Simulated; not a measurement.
LiBr, thickness series

Base system: LiBr in the rock salt structure (space group Fm-3m, No. 225; a = 5.5111 Å). Axes: x, y, z lie along the cube axes.

Free-standing slabs (2 atom(s) a layer) normal to the z axis with 15 Å of vacuum; in-plane cell held at bulk.

Computed with PBE/PAW, no spin-orbit coupling.

Notes on the quantities. excess energy per area of both faces: slab less bulk energy over the cell's area: twice a surface energy.

| variant | band gap | gap character | thickness between the outermost nuclei | shortest interatomic distance | excess energy per area of both faces |
|---|---|---|---|---|---|
| base | 4.91 eV | – | – | 2.756 Å | – |
| 1 layer | 4.50 eV | indirect, X → Γ | – | 2.756 Å | – |
| 2 layers | 4.85 eV | indirect, Γ–X (70 % along) → Γ | 2.93 Å | 2.575 Å | 0.15 J/m² |
| 3 layers | 4.82 eV | indirect, X → Γ | 5.60 Å | 2.601 Å | 0.21 J/m² |
| 4 layers | 4.86 eV | indirect, Γ–X (57 % along) → Γ | 8.43 Å | 2.591 Å | 0.19 J/m² |
| 5 layers | 4.86 eV | indirect, Γ–X (57 % along) → Γ | 11.15 Å | ? | 0.19 J/m² |
| 6 layers | 4.86 eV | indirect, k = (0, 0.222, 0) in the run's primitive reciprocal basis → Γ | 13.93 Å | 2.592 Å | 0.19 J/m² |
| 7 layers | 4.86 eV | indirect, Γ–X (43 % along) → Γ | 16.68 Å | 2.597 Å | 0.19 J/m² |

Problem. Complete the table.

Solution. 
- 5 layers, shortest interatomic distance: 2.594 Å

Slab and bulk use different k-meshes, which limits the precision of the excess energy. Stability against distortions was not tested. k-point labels follow each cell's own Brillouin zone.
